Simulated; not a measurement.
A structure of (Hf,Zr)O2 alloy cell Hf5Zr3O16 (monoclinic (baddeleyite) start) off equilibrium:

```yaml
crystal:
  lattice:
    - [10.20626, -0.00282, -1.73130]
    - [-0.00277, 10.43748, 0.00070]
    - [0.00172, 0.00036, 5.35754]
  atoms:
    - { symbol: Zr, position: [0.13614, 0.22947, 0.70785] }
    - { symbol: Hf, position: [0.13649, 0.72969, 0.70663] }
    - { symbol: Hf, position: [0.63983, 0.22856, 0.70760] }
    - { symbol: Hf, position: [0.63880, 0.72882, 0.70554] }
    - { symbol: Zr, position: [0.36386, 0.27053, 0.29215] }
    - { symbol: Hf, position: [0.36351, 0.77031, 0.29337] }
    - { symbol: Hf, position: [0.86017, 0.27144, 0.29240] }
    - { symbol: Hf, position: [0.86120, 0.77118, 0.29446] }
    - { symbol: Zr, position: [0.36387, 0.48030, 0.79207] }
    - { symbol: Zr, position: [0.36339, 0.97780, 0.79180] }
    - { symbol: Hf, position: [0.86147, 0.47961, 0.79334] }
    - { symbol: Hf, position: [0.86046, 0.97801, 0.79242] }
    - { symbol: Zr, position: [0.13613, 0.01970, 0.20793] }
    - { symbol: Zr, position: [0.13661, 0.52221, 0.20820] }
    - { symbol: Hf, position: [0.63853, 0.02039, 0.20666] }
    - { symbol: Hf, position: [0.63954, 0.52199, 0.20758] }
    - { symbol: O, position: [0.03123, 0.08321, 0.84295] }
    - { symbol: O, position: [0.03309, 0.58552, 0.84313] }
    - { symbol: O, position: [0.53655, 0.08526, 0.84932] }
    - { symbol: O, position: [0.53800, 0.58580, 0.84867] }
    - { symbol: O, position: [0.46877, 0.41679, 0.15705] }
    - { symbol: O, position: [0.46691, 0.91448, 0.15687] }
    - { symbol: O, position: [0.96345, 0.41474, 0.15068] }
    - { symbol: O, position: [0.96201, 0.91420, 0.15133] }
    - { symbol: O, position: [0.46845, 0.33285, 0.65809] }
    - { symbol: O, position: [0.46741, 0.83275, 0.65192] }
    - { symbol: O, position: [0.96307, 0.33684, 0.65041] }
    - { symbol: O, position: [0.96475, 0.83580, 0.65297] }
    - { symbol: O, position: [0.03155, 0.16715, 0.34191] }
    - { symbol: O, position: [0.03259, 0.66725, 0.34808] }
    - { symbol: O, position: [0.53693, 0.16316, 0.34959] }
    - { symbol: O, position: [0.53525, 0.66420, 0.34703] }
    - { symbol: O, position: [0.22584, 0.37248, 0.97712] }
    - { symbol: O, position: [0.22467, 0.86944, 0.97569] }
    - { symbol: O, position: [0.72533, 0.37154, 0.97498] }
    - { symbol: O, position: [0.72377, 0.87111, 0.97438] }
    - { symbol: O, position: [0.27416, 0.12752, 0.02288] }
    - { symbol: O, position: [0.27533, 0.63056, 0.02431] }
    - { symbol: O, position: [0.77467, 0.12846, 0.02502] }
    - { symbol: O, position: [0.77623, 0.62889, 0.02562] }
    - { symbol: O, position: [0.27384, 0.12096, 0.52277] }
    - { symbol: O, position: [0.27453, 0.62483, 0.52543] }
    - { symbol: O, position: [0.77531, 0.12109, 0.52478] }
    - { symbol: O, position: [0.77490, 0.62158, 0.52462] }
    - { symbol: O, position: [0.22616, 0.37904, 0.47724] }
    - { symbol: O, position: [0.22547, 0.87517, 0.47457] }
    - { symbol: O, position: [0.72469, 0.37891, 0.47522] }
    - { symbol: O, position: [0.72510, 0.87842, 0.47538] }
```

Computed with PBE (plane waves to 420 eV, PAW). Spin–orbit coupling is left out. Its k-point mesh 2×2×4, Fermi–Dirac width 0.01 eV.

What forces act on the atoms (eV/Å, in the order given), and what is the pressure?


```json
[
 {"atom": "Zr1", "Fx": "-0.016", "Fy": "-0.109", "Fz": "0.055"},
 {"atom": "Hf2", "Fx": "0.161", "Fy": "0.002", "Fz": "0.177"},
 {"atom": "Hf3", "Fx": "0.005", "Fy": "0.005", "Fz": "0.159"},
 {"atom": "Hf4", "Fx": "0.112", "Fy": "0.021", "Fz": "0.200"},
 {"atom": "Zr5", "Fx": "0.016", "Fy": "0.109", "Fz": "-0.055"},
 {"atom": "Hf6", "Fx": "-0.161", "Fy": "-0.002", "Fz": "-0.177"},
 {"atom": "Hf7", "Fx": "-0.005", "Fy": "-0.005", "Fz": "-0.159"},
 {"atom": "Hf8", "Fx": "-0.112", "Fy": "-0.021", "Fz": "-0.200"},
 {"atom": "Zr9", "Fx": "0.009", "Fy": "-0.171", "Fz": "-0.020"},
 {"atom": "Zr10", "Fx": "-0.026", "Fy": "-0.004", "Fz": "-0.032"},
 {"atom": "Hf11", "Fx": "-0.051", "Fy": "-0.017", "Fz": "-0.118"},
 {"atom": "Hf12", "Fx": "-0.040", "Fy": "0.068", "Fz": "-0.134"},
 {"atom": "Zr13", "Fx": "-0.009", "Fy": "0.171", "Fz": "0.020"},
 {"atom": "Zr14", "Fx": "0.026", "Fy": "0.004", "Fz": "0.032"},
 {"atom": "Hf15", "Fx": "0.051", "Fy": "0.017", "Fz": "0.118"},
 {"atom": "Hf16", "Fx": "0.040", "Fy": "-0.068", "Fz": "0.134"},
 {"atom": "O17", "Fx": "0.269", "Fy": "0.192", "Fz": "0.056"},
 {"atom": "O18", "Fx": "0.052", "Fy": "-0.074", "Fz": "0.221"},
 {"atom": "O19", "Fx": "-0.369", "Fy": "-0.223", "Fz": "-0.014"},
 {"atom": "O20", "Fx": "-0.391", "Fy": "-0.200", "Fz": "-0.025"},
 {"atom": "O21", "Fx": "-0.269", "Fy": "-0.192", "Fz": "-0.056"},
 {"atom": "O22", "Fx": "-0.052", "Fy": "0.074", "Fz": "-0.221"},
 {"atom": "O23", "Fx": "0.369", "Fy": "0.223", "Fz": "0.014"},
 {"atom": "O24", "Fx": "0.391", "Fy": "0.200", "Fz": "0.025"},
 {"atom": "O25", "Fx": "-0.266", "Fy": "0.204", "Fz": "-0.084"},
 {"atom": "O26", "Fx": "-0.106", "Fy": "0.254", "Fz": "0.166"},
 {"atom": "O27", "Fx": "0.384", "Fy": "-0.226", "Fz": "0.011"},
 {"atom": "O28", "Fx": "0.109", "Fy": "-0.057", "Fz": "-0.015"},
 {"atom": "O29", "Fx": "0.266", "Fy": "-0.204", "Fz": "0.084"},
 {"atom": "O30", "Fx": "0.106", "Fy": "-0.254", "Fz": "-0.166"},
 {"atom": "O31", "Fx": "-0.384", "Fy": "0.226", "Fz": "-0.011"},
 {"atom": "O32", "Fx": "-0.109", "Fy": "0.057", "Fz": "0.015"},
 {"atom": "O33", "Fx": "0.023", "Fy": "-0.059", "Fz": "-0.030"},
 {"atom": "O34", "Fx": "0.050", "Fy": "0.248", "Fz": "0.014"},
 {"atom": "O35", "Fx": "-0.119", "Fy": "-0.041", "Fz": "0.081"},
 {"atom": "O36", "Fx": "-0.115", "Fy": "-0.056", "Fz": "0.085"},
 {"atom": "O37", "Fx": "-0.023", "Fy": "0.059", "Fz": "0.030"},
 {"atom": "O38", "Fx": "-0.050", "Fy": "-0.248", "Fz": "-0.014"},
 {"atom": "O39", "Fx": "0.119", "Fy": "0.041", "Fz": "-0.081"},
 {"atom": "O40", "Fx": "0.115", "Fy": "0.056", "Fz": "-0.085"},
 {"atom": "O41", "Fx": "-0.025", "Fy": "-0.083", "Fz": "0.028"},
 {"atom": "O42", "Fx": "0.097", "Fy": "-0.364", "Fz": "-0.067"},
 {"atom": "O43", "Fx": "0.126", "Fy": "-0.038", "Fz": "-0.083"},
 {"atom": "O44", "Fx": "0.100", "Fy": "-0.026", "Fz": "-0.063"},
 {"atom": "O45", "Fx": "0.025", "Fy": "0.083", "Fz": "-0.028"},
 {"atom": "O46", "Fx": "-0.097", "Fy": "0.364", "Fz": "0.067"},
 {"atom": "O47", "Fx": "-0.126", "Fy": "0.038", "Fz": "0.083"},
 {"atom": "O48", "Fx": "-0.100", "Fy": "0.026", "Fz": "0.063"}
]
```

Pressure: 0.25 GPa.
